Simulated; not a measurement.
**LiF wires along [100]**

Levels: PBE (plane waves to 420 eV, PAW); HSE06. Unmarked values and geometries are of the first. Each body is periodic along its axis alone, with about 11 Å of vacuum beside it. Idealised models, cut from the bulk lattice. Each keeps the symmetry of its start and its number of atoms a period, while the period's length was relaxed. Lower forms weren't sought. HSE06 ran on coarser meshes at PBE's edge points.

| body | width across the diagonal of the square section (Å) | energy over the bulk LiF (meV/atom) | PBE gap (eV) | HSE06 gap (eV) | stiffness (nN) |
|---|---|---|---|---|---|
| (1) 8 atoms | 2.94 | +159 | 6.81 | 8.60 | 40 |
| (2) 18 atoms | 5.75 | +106 | 6.78 | 8.57 | 65 |
| (3) 32 atoms | 8.56 | +78 | 6.82 | 8.60 | 96 |
| (4) 50 atoms | 11.38 | … | … | … | … |

Question: What belongs in the gaps?

Answer: 
- (4) 50 atoms, energy over the bulk LiF (meV/atom): +62
- (4) 50 atoms, PBE gap (eV): 6.77
- (4) 50 atoms, HSE06 gap (eV): 8.55
- (4) 50 atoms, stiffness (nN): 130
